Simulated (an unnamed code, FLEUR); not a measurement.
An unnamed-code input for a self-consistent single point of Re3Tc (P6_3/mmc, 8 atoms in the cell) (DFT, LDA (PW92), plane waves, PAW files):

Unnamed-code input:
```yaml
# Re3Tc
crystal:
  lattice:
    - [5.477578, 0.000000, 0.000000]
    - [-2.738789, 4.743721, 0.000000]
    - [0.000000, 0.000000, 4.429342]
  atoms:
    - { symbol: Tc, position: [0.333333, 0.666667, 0.750000] }
    - { symbol: Tc, position: [0.666667, 0.333333, 0.250000] }
    - { symbol: Re, position: [0.166515, 0.333030, 0.250000] }
    - { symbol: Re, position: [0.833485, 0.666970, 0.750000] }
    - { symbol: Re, position: [0.833485, 0.166515, 0.750000] }
    - { symbol: Re, position: [0.166515, 0.833485, 0.250000] }
    - { symbol: Re, position: [0.666970, 0.833485, 0.250000] }
    - { symbol: Re, position: [0.333030, 0.166515, 0.750000] }
kpoints:
  mp_grid:
    grid: [4, 4, 5]
hamiltonian:
  xc: lda
  pseudopotentials:
    paw: { folder: ./paw }
    kind: paw
scf:
  occupations:
    method: gaussian
    width: 0.2
output:
  forces: true
  eigenvalues: true
  stress: true
```

Task: Write the same calculation as an input for FLEUR.

Result: One input that does it (others would too):

Input of the input generator:

```
Re3Tc
&input film=f /
1.0000000000 0.0000000171 0.0000000000
-0.5000000148 0.8660253952 0.0000000000
0.0000000000 0.0000000000 0.8086315387
10.3511214834
1.0 1.0 1.0

8
43 0.3333333333 0.6666666667 0.7500000000
43 0.6666666667 0.3333333333 0.2500000000
75 0.1665150000 0.3330300000 0.2500000000
75 0.8334850000 0.6669700000 0.7500000000
75 0.8334850000 0.1665150000 0.7500000000
75 0.1665150000 0.8334850000 0.2500000000
75 0.6669700000 0.8334850000 0.2500000000
75 0.3330300000 0.1665150000 0.7500000000

&comp jspins=1 /
&exco xctyp='pz' /
&kpt div1=4 div2=4 div3=5 gamma=t /
&end /
```

```xml
<?xml version="1.0" encoding="UTF-8" standalone="no"?>
<fleurInput fleurInputVersion="0.39">
   <comment>
      Re3Tc                                                                                               
   </comment>
   <calculationSetup>
      <cutoffs Kmax="4.2" Gmax="16.8" GmaxXC="16.8" numbands="0"/>
      <scfLoop itmax="60" minDistance="0.00001" maxIterBroyd="99" imix="Anderson" alpha="0.05" precondParam="0.0" spinf="2.0"/>
      <coreElectrons ctail="T" frcor="F" kcrel="0" coretail_lmax="0"/>
      <xcFunctional name="pz" relativisticCorrections="F"/>
      <magnetism jspins="1"/>
      <soc l_soc="F" theta="0.0" phi="0.0" spav="F"/>
      <expertModes spex="0" secvar="F"/>
      <geometryOptimization l_f="T" forcealpha="1.0" forcemix="BFGS" epsdisp="0.00001" epsforce="0.00001"/>
      <ldaU l_linMix="F" mixParam="0.05" spinf="1.0"/>
   </calculationSetup>
   <cell>
      <bzIntegration valenceElectrons="120.0" mode="gauss" fermiSmearingEnergy="0.00734986">
         <kPointListSelection listName="default-1"/>
         <!-- k-points included here -->
         <xi:include xmlns:xi="http://www.w3.org/2001/XInclude" href="kpts.xml"> </xi:include>
      </bzIntegration>
      <!-- symmetry operations included here -->
      <xi:include xmlns:xi="http://www.w3.org/2001/XInclude" href="sym.xml"> </xi:include>
      <bulkLattice scale="1.0">
         <bravaisMatrix>
            <row-1>   10.3511214834000000     0.0000001770041774     0.0000000000000000</row-1>
            <row-2>   -5.1755608948965977     8.9643340734246948     0.0000000000000000</row-2>
            <row-3>    0.0000000000000000     0.0000000000000000     8.3702432923923684</row-3>
         </bravaisMatrix>
      </bulkLattice>
   </cell>
   <atomSpecies>
      <species name="Technetium (Tc)" element="Tc" atomicNumber="43">
         <mtSphere radius="2.40" gridPoints="829" logIncrement="0.015"/>
         <atomicCutoffs lmax="10" lnonsphr="8"/>
         <electronConfig flipSpins="F">
            <coreConfig>(1s1/2) (2s1/2) (2p1/2) (2p3/2) (3s1/2) (3p1/2) (3p3/2) (3d3/2) (3d5/2)</coreConfig>
            <valenceConfig>(4s1/2) (4p1/2) (4p3/2) (5s1/2) (4d3/2) (4d5/2)</valenceConfig>
            <stateOccupation state="(4d3/2)" spinUp="1.0" spinDown="1.0"/>
            <stateOccupation state="(4d5/2)" spinUp="1.5" spinDown="1.5"/>
         </electronConfig>
         <energyParameters s="5" p="5" d="4" f="4"/>
         <lo type="SCLO" l="0" n="4" eDeriv="0"/>
         <lo type="SCLO" l="1" n="4" eDeriv="0"/>
      </species>
      <species name="Rhenium (Re)" element="Re" atomicNumber="75">
         <mtSphere radius="2.40" gridPoints="829" logIncrement="0.016"/>
         <atomicCutoffs lmax="10" lnonsphr="8"/>
         <electronConfig flipSpins="F">
            <coreConfig>(1s1/2) (2s1/2) (2p1/2) (2p3/2) (3s1/2) (3p1/2) (3p3/2) (4s1/2) (3d3/2) (3d5/2) (4p1/2) (4p3/2) (4d3/2) (4d5/2) (4f5/2) (4f7/2)</coreConfig>
            <valenceConfig>(5s1/2) (5p1/2) (5p3/2) (6s1/2) (5d3/2) (5d5/2)</valenceConfig>
            <stateOccupation state="(5d3/2)" spinUp="1.0" spinDown="1.0"/>
            <stateOccupation state="(5d5/2)" spinUp="1.5" spinDown="1.5"/>
         </electronConfig>
         <energyParameters s="6" p="6" d="5" f="5"/>
         <lo type="SCLO" l="0" n="5" eDeriv="0"/>
         <lo type="SCLO" l="1" n="5" eDeriv="0"/>
      </species>
   </atomSpecies>
   <atomGroups>
      <atomGroup species="Technetium (Tc)">
         <relPos label="                   1">1.000/3.000 -1.000/3.000 -1.000/4.000</relPos>
         <relPos label="                   2">-1.000/3.000 1.000/3.000 1.000/4.000</relPos>
         <force calculate="T" relaxXYZ="TTT"/>
      </atomGroup>
      <atomGroup species="Rhenium (Re)">
         <relPos label="                   3">.1665150000 .3330300000 1.000/4.000</relPos>
         <relPos label="                   4">-.1665150000 -.3330300000 -1.000/4.000</relPos>
         <relPos label="                   5">-.1665150000 .1665150000 -1.000/4.000</relPos>
         <relPos label="                   6">.1665150000 -.1665150000 1.000/4.000</relPos>
         <relPos label="                   7">-.3330300000 -.1665150000 1.000/4.000</relPos>
         <relPos label="                   8">.3330300000 .1665150000 -1.000/4.000</relPos>
         <force calculate="T" relaxXYZ="TTT"/>
      </atomGroup>
   </atomGroups>
   <output dos="F" band="F" slice="F">
      <checks vchk="F" cdinf="F"/>
      <bandDOS minEnergy="-.5*Htr" maxEnergy="0.5*Htr" sigma="0.015" storeEVData="T"/>
      <vacuumDOS vacdos="F" integ="F" star="F" nstars="0" locx1="0.0" locy1="0.0" locx2="0.0" locy2="0.0" nstm="0" tworkf="0.0"/>
      <unfoldingBand unfoldBand="F" supercellX="1" supercellY="1" supercellZ="1"/>
      <plotting iplot="0" polar="F">
         <plot TwoD="T" vec1="  1.0  0.0  0.0" vec2="  0.0  1.0  0.0" vec3="  0.0  0.0  1.0" zero="  0.0  0.0  0.0" file="plot"/>
      </plotting>
      <chargeDensitySlicing numkpt="0" minEigenval="0.0" maxEigenval="0.0" nnne="0" pallst="F"/>
      <specialOutput eonly="F"/>
      <magneticCircularDichroism mcd="F" energyLo="-10.0" energyUp="0.0"/>
   </output>
  <!-- We include the file relax.xml here to enable relaxations (see documentation) -->
  <xi:include xmlns:xi="http://www.w3.org/2001/XInclude" href="relax.xml"> <xi:fallback/> </xi:include>
</fleurInput>
```

Basis, cutoffs, solver keys and any potentials are the target program's own. This input uses DFT, LDA (Perdew-Zunger), all-electron FLAPW (FLEUR), scalar-relativistic valence. LDA parametrisations can differ slightly between programs. Both were run: largest force 0.016 eV/Å in the unnamed code and 0.009 in FLEUR.

On FLEUR: the starting cell comes from a database of computed structures (which also holds hypothetical and non-ambient phases and stackings), without a prior relaxation at this level. Its lattice was rescaled by a random factor within 2.5 % of one. Spin-orbit coupling is off. Spin polarisation is off. Values depend on the basis (sphere radii, cutoffs, local orbitals), which need not be converged.

On the unnamed code: the starting cell comes from a database of computed structures (which also holds hypothetical and non-ambient phases and stackings), without a prior relaxation at this level. Its lattice was rescaled by a random factor within 2.5 % of one. Spin-orbit coupling is off. Spin polarisation is off. With a pressure of about -5 GPa the cell is away from its equilibrium volume at this level.
